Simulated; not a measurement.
zinc blende BeTe, (110) cell, strained to CdS (held in plane at the lattice of CdS): strain +4.63 and +4.62 % in plane, -1.69 % along the normal after relaxing.

```
CELL_PARAMETERS angstrom
      4.19022     0.00000     0.00000
      0.00000     5.92528     0.00000
      0.00000     0.00000     3.93730
ATOMIC_POSITIONS crystal
  Be 0.00000 0.00231 0.00000
  Te 0.50000 0.24769 0.00000
  Be 0.50000 0.50231 0.50000
  Te 0.00000 0.74769 0.50000
```

Levels used, each named beside its values: PBE (plane waves to 420 eV, PAW); PBE with spin-orbit coupling (plane waves to 420 eV, PAW); HSE06 (plane waves to 420 eV, PAW). Geometries and values that name no level are of the first. Values not marked SOC have no spin–orbit coupling. Its k-point mesh 7×5×8, Fermi–Dirac width 0.01 eV. HSE06 ran on meshes of its own (5×4×5); its edges and gaps are taken over the mesh and over extra points off it, mostly where PBE has its edges.

All levels ran on one geometry.

```csv
level,mesh,gap (eV),valence edge over the mean potential (eV),conduction edge (eV)
PBE,7×5×8,1.87,0.71,2.57
HSE06,5×4×5,?,?,?
PBE+SOC,7×5×8,1.68,0.90,2.57
```

Problem. What belongs in the gaps?

Solution. 
- HSE06, gap (eV): 2.54
- HSE06, valence edge over the mean potential (eV): 0.26
- HSE06, conduction edge (eV): 2.79
